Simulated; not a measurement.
**Defect calculation: B_Si+As_Si in silicon**

All values below come from PBE, PAW (plane waves to 420 eV). Details: 216-site cell; atoms relaxed at the Γ point only, then a single point on 2×2×2 shifted k-points; start: the Si site; Si 2.37 Å away; relaxed from one start, so a lower configuration may exist.

Neighbours after relaxation, in Å: of the B atom: Si 2.10, Si 2.10, Si 2.10, As 2.19; of the As atom: B 2.19, Si 2.46, Si 2.46, Si 2.46, Si 3.47, Si 3.47, Si 3.47 (the last three are second neighbours, bonded to the B atom).

The name describes the start; the neighbours show where the atoms ended.

```
charge         moment (μB)  point group  largest move off a lattice site (Å)
------  ------------------  -----------  -----------------------------------
0       not spin-polarised          C3v                                 0.26
```

Point groups are those of the whole cell at tolerances of 0.03 and 0.1 Å ("near" where only the looser one holds); none is given for unsettled states.

All states together cost very roughly 50 core-minutes.
